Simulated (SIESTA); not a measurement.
# Worked example: self-consistent single point of Sc2Co (I4/mcm, 6 atoms in the cell) in SIESTA

Computed with GGA PBEsol, numerical atomic orbitals DZP, PseudoDojo PBEsol standard norm-conserving potentials (rewritten from UPF to PSML) run with SIESTA 5.4.2.

Input as run:

```
# files in the folder: Sc.psml Co.psml (PseudoDojo PBEsol standard)
SystemName  Sc2Co
SystemLabel siesta

NumberOfAtoms                6
NumberOfSpecies              2
%block ChemicalSpeciesLabel
  1 21 Sc
  2 27 Co
%endblock ChemicalSpeciesLabel
LatticeConstant              1.0 Bohr
%block LatticeVectors
    -5.952780912    5.952780912    5.332056902
     5.952780912   -5.952780912    5.332056902
     5.952780912    5.952780912   -5.332056902
%endblock LatticeVectors
AtomicCoordinatesFormat      ScaledCartesian
%block AtomicCoordinatesAndAtomicSpecies
     3.828709627   -2.124071285    5.332056902  1
     2.124071285    8.076852197    0.000000000  1
     2.124071285    3.828709627    5.332056902  1
     3.828709627    2.124071285    0.000000000  1
     0.000000000   -0.000000000    7.998085354  2
     0.000000000    0.000000000    2.666028451  2
%endblock AtomicCoordinatesAndAtomicSpecies

XC.functional                GGA
XC.authors                   PBEsol
PAO.BasisSize                DZP
PAO.EnergyShift              0.005 Ry
MeshCutoff                   300 Ry
%block kgrid.MonkhorstPack
    5   0   0  0.0
    0   5   0  0.0
    0   0   5  0.0
%endblock kgrid.MonkhorstPack
OccupationFunction           FD
ElectronicTemperature        50.0 meV

MaxSCFIterations             150
SCF.Mixer.Method             Broyden
SCF.Mixer.Weight             0.25
SCF.Mixer.History            8
SCF.DM.Tolerance             1.0E-04
Diag.ParallelOverK           true
WriteForces                  true
```

The program printed (abridged):

```
reinit: Reading from file input.fdf

reinit: System Name: Sc2Co
reinit: System Label: siesta

coor:   Atomic-coordinates input format  =     Cartesian coordinates
coor:                                          (in units of alat)

siesta: Atomic coordinates (Bohr) and species
siesta:      3.82871  -2.12407   5.33206  1        1
siesta:      2.12407   8.07685   0.00000  1        2
siesta:      2.12407   3.82871   5.33206  1        3
siesta:      3.82871   2.12407   0.00000  1        4
siesta:      0.00000  -0.00000   7.99809  2        5
siesta:      0.00000   0.00000   2.66603  2        6

siesta: System type = bulk

initatomlists: Number of atoms, orbitals, and projectors:      6   114   108

siesta: ******************** Simulation parameters ****************************
redata: Spin configuration                          = none
redata: Time-Reversal Symmetry                      = T
redata: Number of Atomic Species                    =        2
redata: Mesh Cutoff                                 =   300.0000 Ry
redata: Net charge of the system                    =     0.0000 |e|
redata: Min. number of SCF Iter                     =        0
redata: Max. number of SCF Iter                     =      150
redata: SCF convergence failure will abort job
redata: SCF mix quantity                            = Hamiltonian
redata: Mix DM or H after convergence               =   F
redata: Recompute H after scf cycle                 =   F
redata: Mix DM in first SCF step                    =   T
redata: No kicks to SCF
redata: DM Mixing Weight for Kicks                  =     0.5000
redata: Require Harris convergence for SCF          =   F
redata: Harris energy tolerance for SCF             =     0.000100 eV
redata: Require DM convergence for SCF              =   T
redata: DM tolerance for SCF                        =     0.000100
redata: Require EDM convergence for SCF             =   F
redata: EDM tolerance for SCF                       =     0.001000 eV
redata: Require H convergence for SCF               =   T
redata: Hamiltonian tolerance for SCF               =     0.001000 eV
redata: Require (free) Energy convergence for SCF   =   F
redata: (free) Energy tolerance for SCF             =     0.000100 eV
redata: Using DFT-D3 dispersion                     =   F
redata: Using Saved Data (generic)                  =   F
redata: Method of Calculation                       = Diagonalization
redata: Electronic Temperature                      =   580.2259 K
redata: Number of TDED substeps                     =        3
redata: Dynamics option                             = Single-point calculation
redata: Save all siesta data in one NC              =   F
redata: ***********************************************************************

%block SCF.Mixers
  Broyden
%endblock SCF.Mixers

%block SCF.Mixer.Broyden
  # Mixing method
  method broyden

  # Mixing options
  weight 0.2500
  weight.linear 0.2500
  weight.prime 0.2500
  history 8
%endblock SCF.Mixer.Broyden

DM_history_depth set to one: no extrapolation allowed by default for geometry relaxation
Size of DM history Fstack: 1
Total number of electrons:    78.000000
Total ionic charge:    78.000000

* ProcessorY, Blocksize:    1  64

* Orbital distribution balance (max,min):   114   114

 Kpoints in:           75 . Kpoints trimmed:           63

siesta: k-grid: Number of k-points = 63
siesta: k-points from Monkhorst-Pack grid
siesta: k-cutoff (effective) =    13.183 Ang
siesta: k-point supercell and displacements
siesta: k-grid:     5     0     0      0.000
siesta: k-grid:     0     5     0      0.000
siesta: k-grid:     0     0     5      0.000

diag: Algorithm                                     = D&C
diag: Parallel over k                               =   F
diag: Use parallel 2D distribution                  =   F
diag: Parallel block-size                           = 64
diag: Parallel distribution                         =     1 x     1
diag: Used triangular part                          = Lower
diag: Absolute tolerance                            =  0.100E-15
diag: Orthogonalization factor                      =  0.100E-05
diag: Memory factor                                 =  1.0000

superc: Internal auxiliary supercell:     5 x     5 x     5  =     125
superc: Number of atoms, orbitals, and projectors:    750  14250  13500

                        Single-point calculation

superc: Internal auxiliary supercell:     5 x     5 x     5  =     125
superc: Number of atoms, orbitals, and projectors:    750  14250  13500

outcell: Unit cell vectors (Ang):
       -3.150076    3.150076    2.821603
        3.150076   -3.150076    2.821603
        3.150076    3.150076   -2.821603

outcell: Cell vector modules (Ang)   :    5.273272    5.273272    5.273272
outcell: Cell angles (23,13,12) (deg):    106.6370    106.6370    115.3018
outcell: Cell volume (Ang**3)        :    111.9948
new_DM -- step:     1
Initializing Density Matrix...

Attempting to read DM from file... Failed...
DM filled with atomic data:

InitMesh: MESH = 48 x 48 x 48 = 110592
InitMesh: Mesh cutoff (required, used) =   300.000   320.858 Ry

stepf: Fermi-Dirac step function

        iscf     Eharris(eV)        E_KS(eV)     FreeEng(eV)     dDmax    Ef(eV) dHmax(eV)
   scf:    1   -13471.424957   -13552.823328   -13552.898968  1.504184 -5.351066 23.745314
   scf:    2   -13291.844213   -13502.850345   -13502.894039  0.526236 -5.915601 40.209738
   scf:    3   -13601.517653   -13571.558780   -13571.607555  0.261541 -5.785688  8.378318
   scf:    4   -13119.057952   -13437.301166   -13437.403763  0.921323 -5.732627 52.643096
   scf:    5   -13427.571128   -13556.982271   -13557.031885  0.943571 -5.955585 19.933675
   scf:    6   -13582.975869   -13573.425181   -13573.480254  0.171384 -5.954257  7.397680
   [... 6 lines left out ...]
   scf:   13   -13576.188680   -13576.188678   -13576.253498  0.000280 -5.999455  0.006490
   scf:   14   -13576.188621   -13576.188655   -13576.253497  0.000278 -5.999812  0.009508
   scf:   15   -13576.188670   -13576.188664   -13576.253501  0.000132 -6.000013  0.002848
   scf:   16   -13576.188663   -13576.188663   -13576.253501  0.000042 -6.000163  0.001462
   scf:   17   -13576.188663   -13576.188663   -13576.253501  0.000024 -6.000242  0.000608

SCF Convergence by DM+H criterion
max |DM_out - DM_in|         :     0.0000238198
max |H_out - H_in|      (eV) :     0.0006078078
SCF cycle converged after 17 iterations

Using DM_out to compute the final energy and forces

siesta: E_KS(eV) =           -13576.1887

siesta: E_KS - E_eggbox =    -13576.1887

siesta: Atomic forces (eV/Ang):
     1   -0.018202   -0.018202   -0.000020
     2    0.018202    0.018202    0.000020
     3    0.018207   -0.018207   -0.000000
     4   -0.018207    0.018207   -0.000000
     5    0.000344   -0.000344   -0.000001
     6   -0.000344    0.000344   -0.000000
   Tot   -0.000000   -0.000000   -0.000001
   Max    0.018207
   Res    0.012137    sqrt( Sum f_i^2 / 3N )
   Max    0.018207    constrained

Stress tensor Voigt[x,y,z,yz,xz,xy] (kbar):       55.32       55.32       62.91        0.13        0.13        0.16
(Free)E + p*V (eV/cell)   -13580.2975
Target enthalpy (eV/cell)   -13576.2535

siesta: Program's energy decomposition (eV):
siesta: Ebs     =     -2650.551225
siesta: Eions   =     18233.444046
siesta: Ena     =      2123.983347
siesta: Ekin    =      5625.384434
siesta: Enl     =      -793.381613
siesta: Eso     =         0.000000
siesta: Edftu   =         0.000000
siesta: DEna    =        85.490733
siesta: DUscf   =         1.566546
siesta: DUext   =         0.000000
siesta: Ex      =     -2243.593794
siesta: Ec      =      -142.194270
siesta: Exc     =     -2385.788064
siesta: Eharris =    -13576.188663
siesta: Etot    =    -13576.188663
siesta: FreeEng =    -13576.253501

siesta: Stress tensor (static) (eV/Ang**3):
siesta:     0.034530    0.000099    0.000083
siesta:     0.000099    0.034530    0.000083
siesta:     0.000083    0.000083    0.039266

siesta: Cell volume =        111.994827 Ang**3

siesta: Pressure (static):
siesta:                Solid            Molecule  Units
siesta:          -0.00039328         -0.00039486  Ry/Bohr**3
siesta:          -0.03610892         -0.03625455  eV/Ang**3
siesta:         -57.85286162        -58.08619173  kBar
```

The run converged in 17 iterations.

The starting cell comes from a database of computed structures (which also holds hypothetical and non-ambient phases and stackings), without a prior relaxation at this level. Its lattice was rescaled by a random factor within 2.5 % of one. Spin polarisation is off. Values carry the incompleteness of an atom-centred basis. With a pressure of about -6 GPa the cell is away from its equilibrium volume at this level.

Cost on one core of a shared machine: roughly 50 s.
